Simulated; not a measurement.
This concerns the energy of configuration A over configuration B. The value is E(A) − E(B).

Cell A: a supercell of 64 sites of Al (fcc, Fm-3m) with C off the lattice sites (4 Al at 1.94 Å); spin state with PBE: run without spin, k-point mesh 4×4×4.
```xyz
65
Lattice="11.4285 0.0000 0.0000 5.7142 9.8973 0.0000 5.7142 3.2991 9.3313" Properties=species:S:1:pos:R:3 pbc="T T T"
Al     0.0005     0.0003     0.0002
Al     1.4286     0.8248     2.3322
Al     2.8556     1.6487     4.6621
Al     4.2880     2.4757     7.0013
Al     1.4286     2.4738     0.0002
Al     2.8614     3.2819     2.3206
Al    15.7242     4.1006     4.6677
Al     5.7313     4.9388     7.0072
Al     2.8556     4.9450     0.0003
Al     4.2958     5.7676     2.3102
Al     5.7394     6.6011     4.6677
Al     7.1428     7.4203     7.0013
Al     4.2880     7.4262     0.0003
Al     5.7313     8.2527     2.3206
Al    18.5712     9.0743     4.6621
Al     8.5602     9.9038     7.0030
Al     2.8566     0.0003     0.0002
Al     4.2729     0.8371     2.3206
Al    11.4134    11.5672     4.6677
Al     7.1428     2.4940     7.0072
Al     4.2729     2.4669     0.0157
Al     5.7210     3.3030     2.3356
Al     7.1428     4.1239     4.6573
Al     8.5543     4.9388     7.0072
Al     5.6991     4.9574     0.0185
Al     7.1428     5.7656     2.3356
Al     8.5462     6.6011     4.6677
Al     9.9669     7.4203     7.0196
Al     7.1428     7.4378     0.0157
Al     8.5543     8.2527     2.3206
Al     9.9669     9.0916     4.6561
Al    11.4143     9.9273     7.0196
Al     5.7103     0.0005     0.0003
Al     7.1428     0.8364     2.3102
Al     8.5864     1.6699     4.6677
Al     9.9975     2.4757     7.0013
Al     7.1428     2.4569     0.0185
Al     8.5646     3.3030     2.3356
Al     9.9898     4.1006     4.6677
Al    11.4096     4.9214     7.0196
Al     8.5864     4.9574     0.0185
Al     9.9898     5.7676     2.3102
Al    11.2758     6.5101     4.6033
Al    12.8570     7.4230     7.1854
Al     9.9975     7.4262     0.0003
Al    11.4096     8.2586     2.3001
Al    12.8570     9.2488     4.6033
Al    14.2998     9.9273     7.0196
Al     8.5753     0.0005     0.0003
Al    15.7269    10.7344     2.3206
Al    17.1442    11.5460     4.6621
Al    12.8570     2.4614     7.0030
Al    10.0127     2.4669     0.0157
Al    11.4242     3.2819     2.3206
Al    12.8570     4.0858     4.6561
Al    14.3044     4.9214     7.0196
Al    11.4300     4.9450     0.0003
Al    12.8570     5.7517     2.3001
Al    14.4382     6.5101     4.6033
Al    15.7471     7.4203     7.0196
Al    12.8570     7.4230    -0.0137
Al    14.3044     8.2586     2.3001
Al    15.7471     9.0916     4.6561
Al    17.1538     9.9038     7.0030
C     12.8570     7.4230     5.2489
```

Cell B: a supercell of 64 sites of Al (fcc, Fm-3m) with C off the lattice sites (6 Al at 2.10 Å); spin state with PBE: run without spin, k-point mesh 4×4×4.
```yaml
crystal:
  lattice:
    - [11.42845, 0.00000, 0.00000]
    - [5.71423, 9.89733, 0.00000]
    - [5.71423, 3.29911, 9.33129]
  atoms:
    - { symbol: Al, position: [0.00027, 0.99973, 0.99973] }
    - { symbol: Al, position: [0.00027, 0.99973, 0.25027] }
    - { symbol: Al, position: [0.99889, 0.00111, 0.50014] }
    - { symbol: Al, position: [0.99889, 0.00111, 0.74986] }
    - { symbol: Al, position: [0.00027, 0.25027, 0.99973] }
    - { symbol: Al, position: [0.00005, 0.25005, 0.25005] }
    - { symbol: Al, position: [0.00031, 0.25031, 0.49969] }
    - { symbol: Al, position: [0.00005, 0.25005, 0.74985] }
    - { symbol: Al, position: [0.99889, 0.50014, 0.00111] }
    - { symbol: Al, position: [0.00031, 0.49969, 0.25031] }
    - { symbol: Al, position: [0.00031, 0.49969, 0.49969] }
    - { symbol: Al, position: [0.99889, 0.50014, 0.74986] }
    - { symbol: Al, position: [0.99889, 0.74986, 0.00111] }
    - { symbol: Al, position: [0.00005, 0.74985, 0.25005] }
    - { symbol: Al, position: [0.99889, 0.74986, 0.50014] }
    - { symbol: Al, position: [0.99444, 0.75185, 0.75185] }
    - { symbol: Al, position: [0.25015, 0.99995, 0.99995] }
    - { symbol: Al, position: [0.25014, 0.00111, 0.24889] }
    - { symbol: Al, position: [0.24815, 0.00556, 0.49815] }
    - { symbol: Al, position: [0.25014, 0.00111, 0.74986] }
    - { symbol: Al, position: [0.25014, 0.24889, 0.00111] }
    - { symbol: Al, position: [0.24969, 0.25031, 0.25031] }
    - { symbol: Al, position: [0.24969, 0.25031, 0.49969] }
    - { symbol: Al, position: [0.25014, 0.24889, 0.74986] }
    - { symbol: Al, position: [0.24815, 0.49815, 0.00556] }
    - { symbol: Al, position: [0.24969, 0.49969, 0.25031] }
    - { symbol: Al, position: [0.24815, 0.49815, 0.49815] }
    - { symbol: Al, position: [0.24529, 0.49529, 0.75471] }
    - { symbol: Al, position: [0.25014, 0.74986, 0.00111] }
    - { symbol: Al, position: [0.25014, 0.74986, 0.24889] }
    - { symbol: Al, position: [0.24529, 0.75471, 0.49529] }
    - { symbol: Al, position: [0.24529, 0.75471, 0.75471] }
    - { symbol: Al, position: [0.50031, 0.99969, 0.99969] }
    - { symbol: Al, position: [0.49986, 0.00111, 0.24889] }
    - { symbol: Al, position: [0.49986, 0.00111, 0.50014] }
    - { symbol: Al, position: [0.50031, 0.99969, 0.75031] }
    - { symbol: Al, position: [0.49986, 0.24889, 0.00111] }
    - { symbol: Al, position: [0.49985, 0.25005, 0.25005] }
    - { symbol: Al, position: [0.49986, 0.24889, 0.50014] }
    - { symbol: Al, position: [0.50185, 0.24444, 0.75185] }
    - { symbol: Al, position: [0.49986, 0.50014, 0.00111] }
    - { symbol: Al, position: [0.49986, 0.50014, 0.24889] }
    - { symbol: Al, position: [0.50471, 0.49529, 0.49529] }
    - { symbol: Al, position: [0.50471, 0.49529, 0.75471] }
    - { symbol: Al, position: [0.50031, 0.75031, 0.99969] }
    - { symbol: Al, position: [0.50185, 0.75185, 0.24444] }
    - { symbol: Al, position: [0.50471, 0.75471, 0.49529] }
    - { symbol: Al, position: [0.50185, 0.75185, 0.75185] }
    - { symbol: Al, position: [0.74995, 0.99995, 0.99995] }
    - { symbol: Al, position: [0.74973, 0.99973, 0.25027] }
    - { symbol: Al, position: [0.74995, 0.99995, 0.50015] }
    - { symbol: Al, position: [0.74969, 0.99969, 0.75031] }
    - { symbol: Al, position: [0.74973, 0.25027, 0.99973] }
    - { symbol: Al, position: [0.74973, 0.25027, 0.25027] }
    - { symbol: Al, position: [0.75111, 0.24889, 0.50014] }
    - { symbol: Al, position: [0.75111, 0.24889, 0.74986] }
    - { symbol: Al, position: [0.74995, 0.50015, 0.99995] }
    - { symbol: Al, position: [0.75111, 0.50014, 0.24889] }
    - { symbol: Al, position: [0.75556, 0.49815, 0.49815] }
    - { symbol: Al, position: [0.75111, 0.50014, 0.74986] }
    - { symbol: Al, position: [0.74969, 0.75031, 0.99969] }
    - { symbol: Al, position: [0.75111, 0.74986, 0.24889] }
    - { symbol: Al, position: [0.75111, 0.74986, 0.50014] }
    - { symbol: Al, position: [0.74969, 0.75031, 0.75031] }
    - { symbol: C, position: [0.37500, 0.62500, 0.62500] }
```

All numbers come from an electronic-structure code, plane waves with PAW, its PAW set soft_1, cutoff 420 eV, 500 eV for r2SCAN. The structures are at rest with PBE, within the held lattices; other levels are single points on them. Neutral cells; Fermi-Dirac smearing of at most 0.10 eV in the solids, energies taken to zero width. The lattices are those relaxed with PBE, so at other levels the solids can be strained, which adds to the spread. Larger cells are relaxed from a start prepared with the learned potential CHGNet, on a coarser mesh till forces fall under 0.03 eV/Å, which some starts already meet. A dispersion term (D3(BJ), or D4 for r2SCAN) was computed beside these levels and is taken off wherever the name lacks it. Space groups of crystals are read within 0.01 Å. Static lattices, no vibrational contributions. The structures are the rest points that the relaxations reached, not proven lowest. No correction for cell size. Cell A has symmetry F-43m within 0.02 Å and got no random move, so less symmetric positions, which may lie lower, weren't tried. Cell B has symmetry Fm-3m within 0.02 Å and got no random move, so less symmetric positions, which may lie lower, weren't tried.

Problem. What value does PBE give?

Solution. 0.27 eV for A less B, so B lies lower.

Problem. How does the value move with the functional?

Solution. 
```
Functional  value (eV)  less PBE
----------  ----------  --------
r2SCAN            0.28      0.01
```

The levels shown span only 0.01 eV, too little to tell them apart.
